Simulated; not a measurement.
# Several settings converged on a (100) slab of In2HgTe4 (cut from a parent of space group no. 82; 14 atoms in the cell)

```yaml
crystal:
  lattice:
    - [6.38389, 0.00000, 0.00000]
    - [0.00000, 12.65771, 0.00000]
    - [0.00000, 0.00000, 20.14422]
  atoms:
    - { symbol: In, position: [0.00000, 0.25000, 0.42077] }
    - { symbol: In, position: [0.50000, 0.00000, 0.42077] }
    - { symbol: Hg, position: [0.00000, 0.00000, 0.57923] }
    - { symbol: Te, position: [0.72575, 0.13687, 0.65251] }
    - { symbol: Te, position: [0.26877, 0.36313, 0.65077] }
    - { symbol: Te, position: [0.27425, 0.13687, 0.50595] }
    - { symbol: Te, position: [0.73123, 0.36313, 0.50769] }
    - { symbol: In, position: [0.50000, 0.75000, 0.57923] }
    - { symbol: In, position: [0.00000, 0.50000, 0.57923] }
    - { symbol: Hg, position: [0.50000, 0.50000, 0.42077] }
    - { symbol: Te, position: [0.22575, 0.63687, 0.49405] }
    - { symbol: Te, position: [0.76877, 0.86313, 0.49232] }
    - { symbol: Te, position: [0.77425, 0.63687, 0.34749] }
    - { symbol: Te, position: [0.23123, 0.86313, 0.34923] }
```

Base method: PBEsol, default PAW files made with PBE (plane waves).

Base settings: basis.ecutwfc = 420 eV; kpoints.mp_grid.grid = 2 1 1; hamiltonian.xc = pbesol; hamiltonian.pseudopotentials = {kind: paw} (the program's default PAW files); scf.occupations.method = fermi_dirac; scf.occupations.width = 0.05 eV.

The count of work is k-points × plane waves × bands × iterations; it is no time. Core times come from one kind of shared machine, to one figure; runs under 30 s give none.

**The vacuum**

The mesh stays at the base's, so the ladder's end is converged at best in this setting alone.

Only quantities that move along the ladder and can be compared are tabulated.

```tsv
vacuum between outermost atoms (Å)	free energy less the last step's (meV/atom)	largest difference of a force vector from the last step's (eV/Å)
3.0	-53.71	0.267
5.0	-3.93	0.021
7.0	-0.71	0.003
14.0	-0.02	0.000
30.0	0.00	0.000
```

Smallest vacuum between outermost atoms (Å) that holds the free energy within 1 meV/atom of the last step, with all finer ones: 7.0; the step before is off by 3.9 meV/atom.

Smallest vacuum between outermost atoms (Å) that holds the forces within 0.005 eV/Å of the last step, with all finer ones: 7.0; the step before is off by 0.021 eV/Å.

**The k-point mesh**

Only quantities that move along the ladder and can be compared are tabulated.

```tsv
kpoints.mp_grid.grid	free energy less the last step's (meV/atom)	largest difference of a force vector from the last step's (eV/Å)	count of work / last	core time / last (rough)
1 1 1	9.80	0.435	0.075	–
2 1 1	13.16	0.148	0.18	0.09
4 2 1	-0.39	0.016	0.50	0.3
6 3 1	-0.08	0.002	0.67	0.7
7 4 1	0.00	0.000	1.0	1
```

Coarsest kpoints.mp_grid.grid that holds the free energy within 0.5 meV/atom of the last step, with all finer ones: 4 2 1, at about 0.3 of the last step's time; the step before is off by 13 meV/atom.

Coarsest kpoints.mp_grid.grid that holds the forces within 0.02 eV/Å of the last step, with all finer ones: 4 2 1, at about 0.3 of the last step's time; the step before is off by 0.15 eV/Å.

On the base run: the starting cell comes from a database of computed structures (which also holds hypothetical and non-ambient phases and stackings), without a prior relaxation at this level. The slab is cut from that crystal, and its faces are unrelaxed. Its lattice was rescaled by up to half a per cent. Spin polarisation is off, though cut faces can carry moments. In the base run, forces exceed 1 eV/Å.

Keys are those of the program.
